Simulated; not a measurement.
Results of r²SCAN0 (PAW) for SnS (Cmcm, No. 63, 4 atoms in the cell; start mp-559676; a measured phase of this formula has another space group).

The input as run:

Input:
```yaml
crystal:
  lattice:
    - [2.0191277644, -5.6530429223, 0.0]
    - [2.0191277644, 5.6530429223, 0.0]
    - [0.0, 0.0, 4.0378751099]
  atoms:
    - { symbol: Sn, position: [0.8767383498, 0.1232616502, 0.75] }
    - { symbol: Sn, position: [0.1232616502, 0.8767383498, 0.25] }
    - { symbol: S, position: [0.6478237692, 0.3521762308, 0.75] }
    - { symbol: S, position: [0.3521762308, 0.6478237692, 0.25] }
basis:
  ecutwfc: 520
  ecutrho_ratio: 4
  xc_grid: 3
kpoints:
  mp_grid: { grid: [6, 6, 6] }
  band_path: { path: [[0, 0, 0], [-0.281894, 0.718106, 0]], npoints: 1 }
hamiltonian:
  xc: r2scan0
  dispersion: none
  pseudopotentials: { paw: { folder: ./paw }, kind: paw }
scf:
  occupations: { method: fermi_dirac, width: 0.01 }
  convergence: { dr2_threshold: 0.0000000004 }
output:
  forces: true
  stress: true
  eigenvalues: true
  write_bands: true
```

From the output:

```
WARN output.stress: scf.exx.energy_threshold = 1e-6 eV is looser than the 4e-8 eV advised for a stress under a hybrid functional (1e-8 eV for each atom of the …
Crystal: 4 atoms, lattice volume = 92.178 Å³
Basis set: ecut = 520 eV, 2513 PW (Γ), exchange–correlation on 135×135×96 points (27 copies of the dense FFT grid, shifted against one another)
Bands: 24, of which v1, the nominal top of the filled ones, is band 20 counted from 1 (19 counted from 0)
Symmetry: 8 space group operations
Space group: Cmcm (ITA 63), of the structure as read, at distance tolerance 4.5e-5 Å
k-points: 52 of 216
Initial density: superposition of atomic densities (chi_scale 0.1, normalization cell, long waves kept (reshape's long-wave potential 0.02 eV rms))
Functional: x = r2scan, c = r2scan; τ floored in thin density (d = 2e-4 eV/Å³), warm-up for x = 0.75 r2scan + 0.25 exact, c = r2scan; τ floored in thin density (d = 2e-4 eV/Å³)
SCF iter   1: F=—  HF=-13890.728332 eV  |F-HF|=—  |Δ(HF+E_count)|=         —  Δρ=2.45e-2  dr2=6.09e-1  dr2_τ=1.58e-2
SCF iter   2: F=—  HF=-13890.780550 eV  |F-HF|=—  |Δ(HF+E_count)|=   5.22e-2  Δρ=1.11e-2  dr2=8.30e-2  dr2_τ=3.71e-3
  ...
Crystal: 4 atoms, lattice volume = 92.178 Å³
Initial density: handed on by an earlier stage of this run
Functional: x = 0.75 r2scan + 0.25 exact, c = r2scan; τ floored in thin density (d = 2e-4 eV/Å³)
Crystal: 4 atoms, lattice volume = 92.178 Å³
Crystal: 4 atoms, lattice volume = 92.178 Å³
SCF iter   1: F=—  HF=-13889.926576 eV  |F-HF|=—  |Δ(HF+E_count)|=         —  Δρ=1.24e-6  dr2=2.42e-9  dr2_τ=4.14e-11
SCF iter   2: F=-13889.926576 eV  HF=-13889.926576 eV  |F-HF|=1.46e-11  |Δ(HF+E_count)|=  2.07e-10  Δρ=2.46e-7  dr2=3.57e-10  dr2_τ=3.47e-12
SCF 4 converged in 2 iterations: F = -13889.926576 eV  dr2 = 3.57e-10
Free energy (F): -13889.926576 eV
Internal energy: -13889.926576 eV  (E = F + TS)
E sigma→0 (E₀):  -13889.926576 eV
Fermi energy:    9.283643 eV
--- Forces (eV/Å), atoms counted from 1 ---
  atom   1  Sn     0.00000000     0.25510324     0.00000000
  atom   2  Sn    -0.00000000    -0.25510324    -0.00000000
  atom   3  S     -0.00000000    -0.34801628    -0.00000000
  atom   4  S      0.00000000     0.34801628     0.00000000
--- Stress (GPa, compression-positive) ---
        1.837843      -0.000000       0.000000
       -0.000000       0.459437       0.000000
        0.000000       0.000000       1.875844
  P = ⅓ Tr σ = 1.3910 GPa (13.910 kbar)
```

The PAW data were made under PBE.

Note: cell and atoms aren't relaxed at this level (largest force component 0.35 eV/Å, pressure 1.4 GPa).

It cost around 6 core-minutes (rough) of CPU time.

A start named mp-… is a Materials Project structure, which need not be a measured phase.

The program is a code for electronic structure.
